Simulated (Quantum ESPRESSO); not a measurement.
## Variants of one calculation on Al3H (Fm-3m, 4 atoms in the cell)

```
Al3H
1.0
   -3.05886     0.00000     3.05886
    0.00000     3.05886     3.05886
   -3.05886     3.05886     0.00000
Al H
3 1
Direct
  0.75000   0.75000   0.75000
  0.25000   0.25000   0.25000
  0.50000   0.50000   0.50000
  0.00000   0.00000   0.00000
```

Base run A: PBEsol, GBRV 1.5 ultrasoft (PBESOL) pseudopotentials in Quantum ESPRESSO 7.5, self-consistent single point.

Its settings: ecutwfc = 40 Ry; ecutrho = 200 Ry; occupations = smearing; smearing = mp; degauss = 0.0147 Ry; potentials = {Al: al_pbesol_v1.uspp.F.UPF, H: h_pbesol_v1.4.uspp.F.UPF}; K_POINTS = automatic 9 9 9 0 0 0; conv_thr = 1e-10 Ry.

The starting cell comes from a database of computed structures (which also holds hypothetical and non-ambient phases and stackings), without a prior relaxation at this level. Its lattice was rescaled by a random factor within 2.5 % of one.

ΔF is the free energy per atom less that of run A. A dash stands where there is no value to compare (another energy zero or no entropy term, no result, no spin, no clean gap, or a mesh too coarse for one). Total energies depend on the potentials, the functional and any Hubbard or dispersion term, so they are compared only between runs that share all of them.

```csv
run,change,ΔF (meV/atom),pressure (GPa),largest force (eV/Å),k-points,valence electrons
A,base,0.00,0.12,0.000,35,10
B,ecutrho: 200 Ry → 120 Ry,0.02,0.12,0.000,35,10
C,lattice scaled by 0.985; ecutwfc: 40 Ry → 24 Ry; ecutrho: 200 Ry → 120 Ry,8.7,3.88,0.000,35,10
D,K_POINTS: automatic 9 9 9 0 0 0 → automatic 5 5 5 0 0 0,3.3,0.17,0.000,10,10
E,"1 x 1 x 2 supercell, mesh divided and rounded up; K_POINTS: automatic 9 9 9 0 0 0 → automatic 9 9 5 0 0 0",3.0,0.15,0.003,115,20
F,nosym: default → true,0.00,0.12,0.000,365,10
G,ecutwfc: 40 Ry → 70 Ry; ecutrho: 200 Ry → 350 Ry,-0.14,0.12,0.000,35,10
H,"pseudopotentials: {Al: al_pbesol_v1.uspp.F.UPF, H: h_pbesol_v1.4.uspp.F.UPF} → {Al: al_pbe_v1.uspp.F.UPF, H: h_pbe_v1.4.uspp.F.UPF}; input_dft: default → wc [Wu-Cohen GGA]",–,0.38,0.000,35,10
I,conv_thr: 1e-10 Ry → 0.0001 Ry,0.01,0.10,0.000,35,10
J,mixing_beta: default → 0.2,0.00,0.12,0.000,35,10
```

Run C against A: The free energy rises by 8.7 meV/atom and the pressure goes from 0.12 to 3.88 GPa.

Run E against A: The crystal is the same, so the 3.0 meV/atom and the small forces come from the k-mesh, which isn't equivalent to that of run A. Energies at these meshes are thus uncertain by a few meV/atom.

Run H against A: The pressure goes from 0.12 to 0.38 GPa.
